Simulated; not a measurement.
Results of dielectric-dependent PBEsol hybrid (PAW) for AlN (model structure, started from the HgO type, Fm-3m, No. 225, 6 atoms in the cell; like a known high-pressure phase).

Numerical settings: plane-wave cutoff 460 eV, 9×9×4 k mesh (along the axes of the cell as run), Fermi–Dirac smearing 0.01 eV, scalar-relativistic PAW data made under PBE.

Cell (relaxed with PBE-D3(BJ)):

```cif
data_Al3N3
_chemical_formula_sum 'Al3 N3'
_space_group_name_H-M_alt 'P 1'
_space_group_IT_number 1
_cell_length_a 2.85339
_cell_length_b 2.85339
_cell_length_c 6.98935
_cell_angle_alpha 90.000
_cell_angle_beta 90.000
_cell_angle_gamma 120.000
loop_
_space_group_symop_operation_xyz
  'x, y, z'
loop_
_atom_site_label
_atom_site_type_symbol
_atom_site_fract_x
_atom_site_fract_y
_atom_site_fract_z
_atom_site_occupancy
Al1 Al 0.33334 0.33334 0.50000 1
Al2 Al 0.66666 0.00000 0.83333 1
Al3 Al 0.00000 0.66666 0.16667 1
N1 N 0.33333 0.33333 0.00000 1
N2 N 0.66667 0.00000 0.33333 1
N3 N 0.00000 0.66667 0.66667 1
```

Problem. What does this level give for the band gap and smallest direct gap on the k points sampled?

Solution. 
* **band gap**: 6.30 eV (indirect)
* **smallest direct gap on the k points sampled**: 7.51 eV

Note: cell and atoms aren't relaxed at this level (pressure -3.1 GPa).

Static lattice: no zero-point or thermal effects.

Cost on a shared machine: very roughly 4 core-minutes.

A model structure was made by putting elements into a prototype or built by hand; it is no filed structure, need not be a known phase, and can be a saddle point held by its symmetry.
